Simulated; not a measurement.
**A self-consistent single point of RbLuSe2 (R-3m, 4 atoms in the cell) with the unnamed code**

Level of theory: HSE06, default PAW files made with PBE (plane waves; the unnamed code).

This input was run:

Unnamed-code input:
```yaml
crystal:
  lattice:
    - [2.02635400, 1.16991500, 7.76382100]
    - [-2.02635400, 1.16991500, 7.76382100]
    - [0.00000000, -2.33983200, 7.76382100]
  atoms:
    - { symbol: Rb, position: [0.00000000, 0.00000000, 0.00000000] }
    - { symbol: Lu, position: [0.50000000, 0.50000000, 0.50000000] }
    - { symbol: Se, position: [0.23049000, 0.23049000, 0.23049000] }
    - { symbol: Se, position: [0.76951000, 0.76951000, 0.76951000] }
basis:
  ecutwfc: 420.0
kpoints:
  mp_grid:
    grid: [4, 4, 4]
hamiltonian:
  xc: hse06
  pseudopotentials:
    kind: paw
scf:
  occupations:
    method: gaussian
    width: 0.02
output:
  forces: true
  eigenvalues: true
  stress: true
```

Output, abridged:

```
WARN output.stress: scf.convergence.dr2_threshold = 1e-7 eV (the SCF's general default) is looser than the 4e-10 eV advised for a printed stress (1e-10 eV for …
WARN output.stress: scf.exx.energy_threshold = 1e-6 eV is looser than the 4e-8 eV advised for a stress under a hybrid functional (1e-8 eV for each atom of the …
WARN dft: RAYON_NUM_THREADS=1 ignored (pool sized by the plan → 1); use --threads N
basis.fft_grid_basis auto: the FFT boxes are laid along the combinations [[1, 0, -1], [0, 1, -1], [0, 0, 1]] of the cell's own vectors, 4.053, 4.053 and 8.109 …
Pseudopotentials: kind: paw
Pseudopotential: Rb, paw, valence charge 9
Pseudopotential: Lu, paw, valence charge 25
Pseudopotential: Se, paw, valence charge 16
Crystal: 4 atoms, lattice volume = 110.432 Å³
Basis set: ecut = 420 eV, 2179 PW (Γ), FFT grids on a1−a3, a2−a3, a3, exchange–correlation on 60×60×120 points (8 copies of the dense FFT grid, shifted against one another)
Bands: 40, of which v1, the nominal top of the filled ones, is band 33 counted from 1 (32 counted from 0)
Symmetry: 12 space group operations
Space group: R-3m (ITA 166), of the structure as read, at distance tolerance 4.8e-5 Å
k-points: 13 of 64
PAW frozen core: Rb, regenerated for the run's functional, and the local potential with it
PAW frozen core: Lu, regenerated for the run's functional, and the local potential with it
PAW frozen core: Se, regenerated for the run's functional, and the local potential with it
Initial density: superposition of atomic densities (neutral atoms: chi_scale 0, normalization atom), corrected by the library's trained network
Initial wavefunctions: pseudopotential atomic-orbital guess
Eigensolver: davidson
Functional: x = pbe(κ = 0.804, μ = 0.2195149727645171), c = pbe(β = 0.06672455060314922), warm-up for x = pbe(κ = 0.804, μ = 0.2195149727645171) + 0.25 (exact − pbe) at short range (hse, ω = 0.20786987370883472 Å⁻¹), c = pbe(β = [...]
   [... inner SCF lines left out ...]
SCF 1 stopped early in 3 iterations: F = -28944.491696 eV  dr2 = 6.16e-5
Functional: x = pbe(κ = 0.804, μ = 0.2195149727645171) + 0.25 (exact − pbe) at short range (hse, ω = 0.20786987370883472 Å⁻¹), c = pbe(β = 0.06672455060314922); HSE06 as pw.x's `hse` composes it (authors' and Libxc's form: `xc: wpbeh`)
Exchange kernel: α = 0.2500, screened, ω = 0.2079 Å⁻¹, Wigner–Seitz truncation, v(0) = 1036.9187 eV·Å³, q-mesh 4×4×4, nearest image of the exchange supercell L = 16.21 Å, pair-density grid 24×24×54, without the augmentation charges, whose exchange [...]
SCF 2 stopped early in 8 iterations: F = -28950.377339 eV  dr2 = 1.48e-6
hybrid outer 1: dexx = +1.854e-2 eV, tail = 5.95e-4 eV
Exchange kernel: α = 0.2500, screened, ω = 0.2079 Å⁻¹, Wigner–Seitz truncation, v(0) = 1036.9187 eV·Å³, q-mesh 4×4×4, nearest image of the exchange supercell L = 16.21 Å, pair-density grid 24×24×54, without the augmentation charges, whose exchange [...]
SCF 3 converged in 6 iterations: F = -28950.376964 eV  dr2 = 2.81e-9
hybrid outer 2: dexx = +1.775e-6 eV, tail = 1.17e-7 eV, Δε = 4.15e-3 eV (about 1.75e-4 eV left of the loop's levels), ΔF = 9.56e-3 eV/Å (tail 1.86e-3)
Exchange kernel: α = 0.2500, screened, ω = 0.2079 Å⁻¹, Wigner–Seitz truncation, v(0) = 1036.9187 eV·Å³, q-mesh 4×4×4, nearest image of the exchange supercell L = 16.21 Å, pair-density grid 24×24×54, without the augmentation charges, whose exchange [...]
SCF 4 converged in 2 iterations: F = -28950.376964 eV  dr2 = 2.72e-10
hybrid outer 3: dexx = +1.034e-9 eV, tail = 6.55e-10 eV, Δε = 1.29e-4 eV (about 2.10e-5 eV left of the loop's levels), ΔF = 2.85e-5 eV/Å (tail 1.43e-4)
hybrid SCF converged: 3 outer / 16 inner (+3 warm-up), last move |dexx| = 1.03e-9 eV, tail = 6.55e-10 eV
Stability not checked (fock_operator)
Free energy (F): -28950.376964 eV
Frozen-core exchange: fock
Harris-Foulkes:  -28950.376964 eV  (|F-HF|=2.18e-11)
Internal energy: -28950.376964 eV  (E = F + TS)
E sigma→0 (E₀):  -28950.376964 eV
Fermi energy:    9.443417 eV
--- Per-component energies (eV) ---
  E_band       = -1032.965083
  E_kinetic    = 850.370856
  E_local      = -15157.107586  (includes V_loc(G=0)·N_el)
  E_nonlocal   = -457.460566
  E_hartree    = 6866.644876
  E_xc         = -449.190492
  E_vxc        = -475.006003  (∫ρ·V_xc dr)
  E_exx        = -263.803726  (= α·E_x^exact, valence–valence)
  E_paw        = -13652.791453  (= ΣΔE_a)
  E_vpaw       = 1000.556852  (= ΣTr[D̂ρ^β])
  E_aug_tail   = -0.001158  (compensation charges beyond the density's cutoff)
  E_ewald      = -6686.208104
  E_core_change = -0.829610  (= ΣΔE_core)
  E_smearing   = -0.000000  (= −TS)
  E_closure    = -0.000000  (closes the sum)
  Σ components = -28950.376964   (vs F -28950.376964, Δ=-3.64e-12)
--- Forces (eV/Å), atoms counted from 1 ---
  atom   1  Rb     0.00000000     0.00000000    -0.00000000
  atom   2  Lu     0.00000000     0.00000000     0.00000000
  atom   3  Se     0.00000000    -0.00000002     0.51266134
  atom   4  Se     0.00000000     0.00000002    -0.51266134
  max |Σ_I F_I| component: 0.00e0 eV/Å
--- Stress (GPa, compression-positive) ---
        4.502363       0.000000       0.000000
        0.000000       4.502363       0.000000
        0.000000       0.000000       4.244659
  P = ⅓ Tr σ = 4.4165 GPa (44.165 kbar)
  The stress holds the Pulay correction. Without it, at fixed plane waves, as pw.x and ABINIT print it: P = 4.3886 GPa
--- Band table (eV; the first three rows and the last of 13) ---
  k-point 0: bands = ["-50.0095", "-41.5790", "-41.5790", "-41.5790", "-41.5790", "-41.5736", "-41.5735", "-41.5729", "-41.5729", "-41.5726", "-41.5726", "-20.2809", "-19.4470", "-19.3440", "-19.3440", "-5.3996", "-4.8276", "-3.0326", "-3.0326", [...]
  k-point 1: bands = ["-50.0082", "-41.5791", "-41.5790", "-41.5789", "-41.5788", "-41.5736", "-41.5735", "-41.5728", "-41.5728", "-41.5726", "-41.5725", "-20.2535", "-19.4324", "-19.4127", "-19.3590", "-5.0319", "-4.6820", "-3.2597", "-3.1039", [...]
  k-point 2: bands = ["-50.0069", "-41.5791", "-41.5790", "-41.5788", "-41.5785", "-41.5735", "-41.5735", "-41.5727", "-41.5727", "-41.5727", "-41.5724", "-20.2258", "-19.4820", "-19.4157", "-19.3738", "-4.8176", "-4.3411", "-3.4138", "-3.1736", [...]
  k-point 12: bands = ["-50.0095", "-41.5790", "-41.5790", "-41.5790", "-41.5790", "-41.5736", "-41.5735", "-41.5729", "-41.5729", "-41.5726", "-41.5726", "-20.2813", "-19.4464", "-19.3440", "-19.3440", "-5.6141", "-4.4091", "-3.0327", "-3.0327", [...]
```

The run converged, with 19 iterations in all over 4 SCF loops.

The starting cell comes from a database of computed structures (which also holds hypothetical and non-ambient phases and stackings), without a prior relaxation at this level. Its lattice was rescaled by a random factor within 2.5 % of one. Spin-orbit coupling is off. With a pressure of about 4 GPa the cell is away from its equilibrium volume at this level. The unnamed code's pressure includes its estimate of the finite-basis (Pulay) stress.

Cost on one core of a shared machine: roughly 2 min.
